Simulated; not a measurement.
We look at the surface energy of the Pt(111) slab, the mean of its two faces. Reaction: 4 Pt (fcc) → cell A.

A: a slab of Pt (fcc, Fm-3m) cut along (111), 4 atoms, hexagonal cell of 2.81 Å (6.8 Å²), symmetry P-3m1, 6.9 Å thick under 16 Å of vacuum, in-plane vectors held at the crystal's; planes from bottom to top: Pt × 4; all atoms within 0.5 Å of the crystal's sites, so no reconstruction; spin state with PBE: run without spin.

The program with PAW potentials; structures come from PBE relaxations, nuclei static, no net charge. The program runs with its default PAW set. Other levels take these structures. The lattices are those relaxed with PBE, so at other levels the solids can be strained, which adds to the spread. A dispersion term (D3(BJ), or D4 for r2SCAN) was computed beside these levels and is taken off wherever the name lacks it. Spin-orbit coupling is left out.

Measured surface energy, not of this face alone: 2.49 J/m² (liquid surface tension extrapolated to 0 K by a phenomenological method; average over faces; as tabulated in Patra and co-workers, 2017, arXiv:1702.08515). It is no value for one ideal face, so it sets the scale and ranks no level.

Problem. What do the levels (PBE, LDA, PBEsol, RPBE, r2SCAN) give beside the measured value?

Solution. 
```csv
Method,computed (J/m²),computed less measured
PBE,1.49,-1.00
LDA,2.11,-0.38
PBEsol,1.91,-0.58
RPBE,1.24,-1.25
r2SCAN,1.74,-0.75
```

The levels span 0.87 J/m², from RPBE (1.24) to LDA (2.11).
